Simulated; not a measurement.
Starting structure for the (100) surface of silicon, 2x1 dimers with SH on every atom (bottom of the slab: monofluoride dimers).

```
CELL_PARAMETERS angstrom
      7.73575     0.00000     0.00000
      0.00000     3.86787     0.00000
      0.00000     0.00000    29.50000
ATOMIC_POSITIONS crystal
  Si 0.34358 0.00000 0.32753
  Si 0.65642 0.00000 0.32753
  Si 0.25000 0.50000 0.37389
  Si 0.75000 0.50000 0.37389
  Si 0.00000 0.50000 0.42025
  Si 0.50000 0.50000 0.42025
  Si 0.00000 0.00000 0.46660
  Si 0.50000 0.00000 0.46660
  Si 0.25000 0.00000 0.51296
  Si 0.75000 0.00000 0.51296
  Si 0.25000 0.50000 0.55931
  Si 0.75000 0.50000 0.55931
  Si 0.00000 0.50000 0.60567
  Si 0.50000 0.50000 0.60567
  Si 0.10077 0.00000 0.64694
  Si 0.39923 0.00000 0.64694
  F  0.27184 0.00000 0.27378
  F  0.72816 0.00000 0.27378
  S  0.00853 0.00000 0.71605
  H  0.17658 0.00000 0.72622
  S  0.49147 0.00000 0.71605
  H  0.65952 0.00000 0.72622
```

Method: PBE (plane waves to 420 eV, PAW).

Set-up: 22 atoms, 13.3 Å thick at the start with caps and adatoms (thin: gaps and levels are the slab's own); mesh 4x7x1; 0.025 eV smearing; dipole correction on; 4 atoms held, the rest relaxed; held to the start's symmetry, so lower structures may exist; no spin, no spin-orbit, no U. Held atoms (counted from 1): 3, 4, 5, 6.

Q: Which atoms move most when this structure relaxes, how far, and what energy is gained?

A: the energy falls by 1.04 eV; the two H atoms, level at the start, end 0.7 Å apart in height as the SH groups turn, while the top Si dimer hardly moves. It is one candidate, not shown to be the stable structure of the face. Moves over a fifth of the largest (Å, atoms counted from 1):

```json
[
 {"atom": "H20", "Δx": "-0.28", "Δy": "0.00", "Δz": "0.34"},
 {"atom": "H22", "Δx": "-0.11", "Δy": "0.00", "Δz": "-0.34"},
 {"atom": "F17", "Δx": "0.03", "Δy": "0.00", "Δz": "0.23"},
 {"atom": "F18", "Δx": "-0.04", "Δy": "0.00", "Δz": "0.22"},
 {"atom": "Si1", "Δx": "-0.01", "Δy": "0.00", "Δz": "0.19"},
 {"atom": "S21", "Δx": "-0.17", "Δy": "0.00", "Δz": "0.09"},
 {"atom": "Si2", "Δx": "0.03", "Δy": "0.00", "Δz": "0.18"},
 {"atom": "S19", "Δx": "-0.16", "Δy": "0.00", "Δz": "-0.01"},
 {"atom": "Si11", "Δx": "-0.01", "Δy": "0.00", "Δz": "-0.13"},
 {"atom": "Si12", "Δx": "0.00", "Δy": "0.00", "Δz": "0.12"},
 {"atom": "Si13", "Δx": "0.11", "Δy": "0.00", "Δz": "0.00"},
 {"atom": "Si14", "Δx": "-0.11", "Δy": "0.00", "Δz": "0.01"}
]
```

Path of the relaxation:

```tsv
step	E − E_final (eV)	largest force component (eV/Å)
1	1.045	2.459
2	0.202	1.142
3	0.034	0.522
4	0.003	0.101
5	0.001	0.036
6	0.000	0.010
```
